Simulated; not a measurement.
A computed series for Nb: response to strain

Consider Nb in the bcc (W type) structure (space group Im-3m, No. 229; relaxed with 0.1 eV smearing).

```xyz
1
Lattice="-1.6242 1.6242 1.6242 1.6242 -1.6242 1.6242 1.6242 1.6242 -1.6242" Properties=species:S:1:pos:R:3 pbc="T T T"
Nb     0.0000     0.0000     0.0000
```

Strains are applied to the cell and any free atomic positions relax.

Method: LDA, PAW, cutoff 420 eV, without spin-orbit coupling.

Candidates:
(a) isotropic strain −1.00 %
(b) isotropic strain +1.50 %
(c) isotropic strain +2.00 %

Notes on the quantities. energy relative to the base: free energy F.

Task: Order them by energy relative to the base, lowest first.

Result: (a) isotropic strain −1.00 % (+9.4 meV/atom), (b) isotropic strain +1.50 % (+20 meV/atom), (c) isotropic strain +2.00 % (+35 meV/atom)

Whether these cells are dynamically stable was not tested. The final runs are not spin-polarised.
